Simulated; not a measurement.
Run on SrF2 (Fm-3m, 3 atoms in the cell): relaxation of cell and atoms.

Method: PBE, PAW files (plane waves).

The change in words: atoms on their sites; basis.ecutwfc: 30.9 Ry → 18.4 Ry; relax: default → cell and atoms. Reference geometry:
```yaml
crystal:
  lattice:
    - [0.00000, 2.88550, 2.88550]
    - [2.88550, 0.00000, 2.88550]
    - [2.88550, 2.88550, 0.00000]
  atoms:
    - { symbol: Sr, position: [0.00866, 0.00866, 0.99134] }
    - { symbol: F, position: [0.25000, 0.25000, 0.25000] }
    - { symbol: F, position: [0.75000, 0.75000, 0.75000] }
```

Reference input (self-consistent single point, DFT, PBE, plane waves, PAW files): basis.ecutwfc = 30.9 Ry; kpoints.mp_grid.grid = 7 7 7; hamiltonian.xc = pbe; hamiltonian.pseudopotentials = {kind: paw} (the program's default PAW files); scf.occupations.method = fermi_dirac; scf.occupations.width = 0.0015 Ry. This run's input differs from it in these lines:

Input:
```diff
@@ -7,3 +7,3 @@
   atoms:
-    - { symbol: Sr, position: [0.008664, 0.008664, -0.008664] }
+    - { symbol: Sr, position: [0.000000, 0.000000, 0.000000] }
     - { symbol: F, position: [0.250000, 0.250000, 0.250000] }
@@ -11,3 +11,3 @@
 basis:
-  ecutwfc: 30.9 Ry
+  ecutwfc: 18.4 Ry
 kpoints:
@@ -19,2 +19,4 @@
   occupations: { method: fermi_dirac, width: 0.0015 Ry }
+relax:
+  cell: {}
 output:
```

Log, with long lists cut:

```
   [... SCF lines of the steps left out ...]
relax step   1: F+E_penalty+E_count = -5163.28450732 eV  Δ(F+E_penalty+E_count) = +0.000e0 eV  max|allowed force component| = 9.637e-18 eV/Å  Δτ_max = 0.0000 Å  P = +2.649 GPa  Ω = 48.050 Å³  (7 SCF iters, dr2 threshold 1.00e-7 eV, accepted)
relax step   2: F+E_penalty+E_count = -5162.31990711 eV  Δ(F+E_penalty+E_count) = +9.646e-1 eV  max|allowed force component| = 4.395e-17 eV/Å  Δτ_max = 0.0000 Å  P = -12.476 GPa  Ω = 50.345 Å³  energy of the carried Pulay correction = -8.931e-1 eV  [...]
   [... lines left out ...]
relax step  17: F+E_penalty+E_count = -5163.30800663 eV  Δ(F+E_penalty+E_count) = +1.176e-2 eV  max|allowed force component| = 5.860e-17 eV/Å  Δτ_max = 0.0000 Å  P = +0.000 GPa  Ω = 49.676 Å³  energy of the carried Pulay correction = -1.177e-2 eV  [...]
relax step  18: F+E_penalty+E_count = -5163.32286274 eV  Δ(F+E_penalty+E_count) = -1.486e-2 eV  max|allowed force component| = 4.857e-17 eV/Å  Δτ_max = 0.0000 Å  P = +0.016 GPa  Ω = 49.676 Å³  stress off target by 1.62e-2 GPa  SCF on the basis [...]
basis re-selected at this cell: Δ(F+E_penalty+E_count) = -1.486e-2 eV, ΔP = +0.016 GPa vs the last step
the relaxation is at rest under the 48 symmetry operations that the run kept from its start: a minimum is not shown …
Stability not checked: this state was not tested for a lower state beside it, because too few of the mixer's solves of this state at the end of the SCF gave a …
Free energy (F): -5163.322863 eV
Internal energy: -5163.322863 eV  (E = F + TS)
   [... lines left out ...]
Fermi energy:    6.313302 eV
  cell:  # Å, volume = 49.6761 Å³
   [... lines left out ...]
    - [2.917690860232098, 7.3245993705996e-33, 2.917690860232098]
    - [2.917690860232098, 2.917690860232098, 1.1260772192699253e-32]
  atoms:
    - { symbol: Sr, position: [1.684687388836308e-34, 4.163910191864416e-34, 9.557654670559204e-34] }
    - { symbol: F, position: [0.24999999999999997, 0.24999999999999997, 0.24999999999999997] }
    - { symbol: F, position: [0.75, 0.75, 0.75] }
```

The run converged. 

Summary of the result:
| Item | Value |
|---|---|
| Free energy E − TS (on the zero of these files) | -5163.3229 eV |
| Top of the valence band (on the code's own zero) | 2.84 eV |
| Gap on the k-point mesh | 6.87 eV |
| Pressure | 0.02 GPa |
| Final cell | a = b = c = 4.126 Å, α = β = γ = 60.00° |
| Final volume per atom | 16.56 Å³ |
| Relaxation steps | 18 |

The starting cell has typed, rounded lattice constants, without a prior relaxation at this level. Its lattice was rescaled by up to half a per cent. The relaxation keeps the symmetry of its start, so its end need not be a minimum. The program's pressure includes its estimate of the finite-basis (Pulay) stress. Without the estimate this run gives -61.26 GPa. The cutoff lies below the one recommended for these files.
